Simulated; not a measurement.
The reference is BaF2 in the fluorite structure (space group Fm-3m, No. 225; a = 6.137 Å).

One thing is altered: Ca replaces 50.0 % of the Ba, ordered in a cell of 6 atoms (starting symmetry P4/mmm) and fully relaxed.

The other end (x = 1) is CaF₂ in the fluorite structure (space group Fm-3m, No. 225): 13.27 Å³/atom, gap 7.25 eV (both with PBEsol).

Levels (PAW): PBEsol (420 eV, no spin-orbit coupling); r2SCAN (500 eV, no spin-orbit coupling); HSE06 (420 eV, no SOC).

One geometry, relaxed with PBEsol, under each level:

```csv
level,band gap,pressure
PBEsol,6.23 eV,0.00 GPa
r2SCAN,6.87 eV,1.49 GPa
HSE06,…,–
```

Task: Give the withheld HSE06 results.

Result: 
- HSE06, band gap: 8.29 eV

Single points use the geometry relaxed with PBEsol. Their cutoffs differ, which shifts pressures a little. HSE06 gaps are upper bounds (no full band path). Each cell is one ordered arrangement of few atoms, which overstates ordering effects compared with a random alloy. Whether these cells are dynamically stable was not tested.
